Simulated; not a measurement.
Input for TaN(111), N-ended-slab alone, frozen as in the stack:

Input:
```yaml
crystal:
  lattice:
    - [5.410226417, -0.000000029, 0.0]
    - [-2.705113184, 4.685393532, 0.0]
    - [0.0, 0.0, 34.06]
  atoms:
    - { symbol: N, position: [0.333223249, 0.338777659, 0.268213279] }
    - { symbol: N, position: [0.661222341, 0.99444559, 0.268213279] }
    - { symbol: N, position: [0.00555441, 0.666776751, 0.268213279] }
    - { symbol: Ta, position: [0.333508644, 1.010686363, 0.294508004] }
    - { symbol: Ta, position: [0.677177719, 0.666491356, 0.294508004] }
    - { symbol: Ta, position: [-0.010686363, 0.322822281, 0.294508004] }
    - { symbol: N, position: [0.0, 0.0, 0.333358547] }
    - { symbol: N, position: [0.333333333, 0.666666667, 0.335435127] }
    - { symbol: N, position: [0.666666667, 0.333333333, 0.333348415] }
    - { symbol: Ta, position: [0.333430273, 0.328336973, 0.372579092] }
    - { symbol: Ta, position: [0.671663027, 1.0050933, 0.372579092] }
    - { symbol: Ta, position: [-0.0050933, 0.666569727, 0.372579092] }
    - { symbol: N, position: [0.333285179, 0.967176539, 0.409776529] }
    - { symbol: N, position: [0.633891361, 0.666714821, 0.409776529] }
    - { symbol: N, position: [0.032823461, 0.366108639, 0.409776529] }
    - { symbol: Ta, position: [0.0, 0.0, 0.441206561] }
    - { symbol: Ta, position: [0.333333333, 0.666666667, 0.465041312] }
    - { symbol: Ta, position: [0.666666667, 0.333333333, 0.44116173] }
    - { symbol: N, position: [0.333045205, 0.300994353, 0.476082532] }
    - { symbol: N, position: [0.699005647, 1.032050852, 0.476082532] }
    - { symbol: N, position: [-0.032050852, 0.666954795, 0.476082532] }
  symmetry: { detect: true }
basis:
  ecutwfc: 420
  ecutrho_ratio: 4
  xc_grid: 2
kpoints:
  mp_grid: { grid: [7, 7, 1] }
hamiltonian:
  xc: pbe
  dispersion: d3bj
  pseudopotentials: { kind: paw }
scf:
  n_extra_bands: 28
  occupations: { method: fermi_dirac, width: 0.05 }
output:
  forces: true
  eigenvalues: true
efield:
  axis: 3
  dipole_correction: true
```

Computed with PBE+D3(BJ) (plane waves to 420 eV, PAW). No spin–orbit coupling; the runs are not spin-polarised. Its k-point mesh 7×7×1, Fermi–Dirac width 0.05 eV. A dipole correction is on.

### Question
What does the end of the output print (band table and long remarks left out, numbers rounded to eight decimals)?

### Answer
```
SCF converged after 9 iterations
Free energy (F): -94021.168215 eV
Harris-Foulkes:  -94021.168215 eV  (|F-HF|=1.56e-7)
Internal energy: -94021.121625 eV  (E = F + TS)
E sigma→0 (E₀):  -94021.144920 eV
Entropy (-TS):   -0.046590 eV (-2.219 meV/atom)
Fermi energy:    0.858950 eV
Dipole field:    D = -0.009797 V/Å  (p = -0.046744 e·Å, saw-weighted, corrected)
Work function:   Φ+ = 5.5247 eV   Φ− = 5.1911 eV
Levels:          The Fermi level and band energies are counted from a zero that moves with the ramp; work functions are not
--- Per-component energies (eV) ---
  E_band       = -3776.313348
  E_kinetic    = 4864.462247
  E_local      = -370706.503704  (includes V_loc(G=0)·N_el)
  E_nonlocal   = 678.559368
  E_hartree    = 182696.187245
  E_xc         = -2690.832330
  E_vxc        = -2757.755357  (∫ρ·V_xc dr)
  E_paw        = -77097.243513  (= ΣΔE_a)
  E_vpaw       = -1247.462809  (= ΣTr[D̂ρ^β])
  E_aug_tail   = 0.002392  (compensation charges beyond the density's cutoff)
  E_efield     = 0.000229  (sawtooth field / dipole correction)
  E_vefield    = -0.004768  (∫n·V_field dr)
  E_ewald      = 168240.634202
  E_disp       = -6.387760  (pairwise vdW)
  E_smearing   = -0.046590  (= −TS)
  E_closure    = 0.000000  (closes the sum)
  Σ components = -94021.168215   (vs F -94021.168215, Δ=0.00e0)
--- Forces (eV/Å), atoms counted from 1 ---
  atom   1  N      0.01534736    -0.02534955     0.02797288
  atom   2  N      0.01427968     0.02596598     0.02797288
  atom   3  N     -0.02962704    -0.00061642     0.02797288
  atom   4  Ta     0.03580757    -0.07384885     0.05188870
  atom   5  Ta    -0.08185876     0.00591416     0.05188870
  atom   6  Ta     0.04605119     0.06793469     0.05188870
  atom   7  N     0.00000000    0.00000000    -0.05093203
  atom   8  N      0.00000000     0.00000000    -0.11330002
  atom   9  N     0.00000000    0.00000000    -0.04410036
  atom  10  Ta    -0.20767794     0.35234408    -0.48830563
  atom  11  Ta    -0.20129996    -0.35602641    -0.48830563
  atom  12  Ta     0.40897789     0.00368233    -0.48830563
  atom  13  N      0.01250637    -0.02279039    -0.15974655
  atom  14  N     -0.02599024     0.00056436    -0.15974655
  atom  15  N      0.01348387     0.02222603    -0.15974655
  atom  16  Ta    0.00000000     0.00000000     2.40372592
  atom  17  Ta    0.00000000     0.00000000    -0.25331352
  atom  18  Ta    0.00000000    0.00000000     2.40752450
  atom  19  N     -1.04971537     1.86140069    -0.88168176
  atom  20  N     -1.08716259    -1.83978052    -0.88168176
  atom  21  N      2.13687797    -0.02162016    -0.88168176
  max |Σ_I F_I| component: 1.26e-5 eV/Å
```

Cost: very roughly 40 core-seconds.
